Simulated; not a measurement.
**Pulling apart rock-salt NaCl on a (110) plane**

A periodic column of 12 atoms of rock-salt NaCl on a (110) plane, 12.1 Å high with a cross-section of 22.95 Å², is opened rigidly by δ between two planes (ClNa and ClNa) that lie 2.01 Å apart in the crystal; no atom relaxes. E is the energy per area over the closed crystal. It reaches 0.68 J/m² at δ = 3.5 Å and 0.702 J/m² at 7 Å, which is taken as W, the work of separation into unrelaxed faces. Rose's binding relation, made for metals, has E = W·[1 - (1 + t)·exp(-t)] with t = δ/λ, so each row gives a t, and t should be a line through zero in δ. At large t a small error in W moves t much: 1 % in W is about 0.05 at t = 3. These are PBE (plane waves to 420 eV, PAW) values and carry that method's errors. All rows share a 7×5×3 k mesh and Fermi-Dirac smearing of 0.05 eV (energies taken to zero smearing), without spin polarisation or spin-orbit coupling.

| δ (Å) | t | E (J/m²) |
|---|---|---|
| 0.30 | 0.46 | 0.054 |
| 0.45 | 0.68 | 0.105 |
| 0.60 | 0.91 | 0.162 |
| 0.80 | 1.22 | 0.241 |
| 1.00 | 1.52 | 0.315 |
| 1.70 | ? | ? |

Fit t of the 5 rows that show it with a straight line. With u = δ - 0.63, the rows have u = -0.33000, -0.18000, -0.03000, 0.17000, 0.37000. Means: u 0, t 0.958. About the means, the sum of products is 0.46830 and the sum of squares of u is 0.30800; the slope is their ratio. Least squares gives t = 0.958 + 1.520·u. Residuals (row less fit): 0.004, -0.004, -0.002, 0.004, 0.000; standard error 0.004 (degrees of freedom: 3). The slope gives λ = 0.66 Å, and the line's value at δ = 0 is 0.00, where the relation has zero. The relation's largest opening stress is W/(e·λ) = 0.702/(2.718 × 0.66) × 10 = 4 GPa; the steepest step between computed openings has 4 GPa.

Question: Predict the withheld t at δ = 1.70 from the fit, and compare with the calculation.

Answer: u = 1.07000, so t = 0.958 + 1.520 × 1.07000 = 2.584. The calculation gives 2.57, 0.014 below the prediction (0.7 % of the range of t in the table). The row lies outside the fitted rows, so this is an extrapolation.

 Openings of 0.15, 1.3, 2.2 and 2.8 Å were run too and aren't shown. Only series are tabulated where E rises all the way to W of 0.6 J/m² or more and the shown t lie near a line through zero, so the table doesn't show how often the relation holds.

In energy, the predicted t means E = 0.702 × [1 - (1 + 2.58)·exp(-2.58)] = 0.51 J/m², against 0.51 J/m² from the run.

Each row is one calculation, so residuals can be the form's limits or numerical noise.
